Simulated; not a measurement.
The reference is TiS$_{2}$ in the CdI2 type structure (space group P-3m1, No. 164; layered, stacked along the Cartesian z axis).

```yaml
crystal:
  lattice:
    - [3.41038, 0.00000, 0.00000]
    - [-1.70519, 2.95348, 0.00000]
    - [0.00000, 0.00000, 5.74177]
  atoms:
    - { symbol: Ti, position: [0.00000, 0.00000, 0.00000] }
    - { symbol: S, position: [0.33333, 0.66667, 0.24494] }
    - { symbol: S, position: [0.66667, 0.33333, 0.75506] }
```

The other end (x = 1) is SnS2 in the CdI2 type structure (space group P-3m1, No. 164; layered, stacked along the Cartesian z axis): 23.09 Å³/atom, gap 1.76 eV.

The values are results of r2SCAN+rVV10, without spin-orbit coupling, earlier PAW set, not measurements.

Base values:

Band gap: 0.13 eV

Now apply this change: a fraction x = 0.5 of the Ti sites is given to Sn, ordered in a cell of 12 atoms (starting symmetry P2_1/m) and fully relaxed.

Tabulated Pauling electronegativity and covalent radius: Ti 1.54, 1.60 Å; Sn 1.96, 1.39 Å.

Starting cell:

```
TiSnS4
1.0
   -3.51918     0.00000     0.00000
    0.00000    -6.09540     5.92494
    0.00000     6.09540     5.92494
Ti Sn S
2 2 8
Direct
  0.00000   0.00000   0.00000
  0.50000   0.75000   0.25000
  0.00000   0.50000   0.50000
  0.50000   0.25000   0.75000
  0.00000   0.95580   0.28913
  0.50000   0.70580   0.53913
  0.00000   0.45580   0.78913
  0.50000   0.20580   0.03913
  0.50000   0.29420   0.46087
  0.00000   0.04420   0.71087
  0.50000   0.79420   0.96087
  0.00000   0.54420   0.21087
```

Q: Estimate the effect on the mixing energy, band gap, deviation of the volume from the linear and gap character.

A: The mixing energy comes out as +0.04 eV/atom (to 0.01 eV only: unlike meshes or grids); the band gap goes up by 0.76 eV, from 0.13 eV to 0.89 eV; the deviation of the volume from the linear (Vegard-type) interpolation comes out as +1.3 %; the gap character (in this cell's own zone, which can be folded) amounts to indirect, Γ → k = (-1/2, 0.444, -1/2) in the run's primitive reciprocal basis, as read on a Γ-centred 4×9×4 mesh. That mesh has no point at 1/2 along the second axis, so the true band edge may lie at the zone boundary and the gap be slightly smaller.

Each cell is one ordered arrangement of few atoms, which overstates ordering effects compared with a random alloy. No phonon test of stability was made. The final runs are not spin-polarised. A zero or small gap of TiS2 can be the functional's error rather than a property of the material. Labels are those of the standard path for the cell's own space group.
